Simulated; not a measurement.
Consider interstitial Be in 4H silicon carbide, charge state +2. The step: Be moves alone to another site; the atom moves 2.80 Å along (0.00, 0.00, 0.28) of the unit cell; the moving atom starts with neighbours 3 C at 1.83, C at 1.84; 3 Si at 2.29, 3 Si at 2.30 Å and ends with 3 C at 1.75; 3 Si at 2.18 Å. A PBE band (plane-wave PAW, the Γ point alone, 72 host sites, 32 SCF runs with any check of the saddle's order, static, no finite-size correction) gives a forward barrier of 2.55 eV. The saddle point's order was not checked, and it lies on a symmetry element of the cell, where a band can be held. The charge state is imposed; whether it is stable for some Fermi level was not computed. Sites that were not tried may lie lower.

Single points at the band's start and saddle point can refine it. Rough cost of one point, in units of the band's mean SCF on the same machine:

| Level | Cost of one point |
|---|---|
| PBE, a 2×2×2 k-point mesh shifted by half a step along c | about 6 |
| r2SCAN at 500 eV, the Γ point alone | about 4 |

Question: Which of these move the barrier by more than 0.1 eV, and how far does each move it?

Answer: PBE, a 2×2×2 k-point mesh shifted by half a step along c: -0.08 eV; r2SCAN at 500 eV, the Γ point alone: +0.13 eV. Each functional is compared with PBE at the same k-points.

The program is an electronic-structure code.
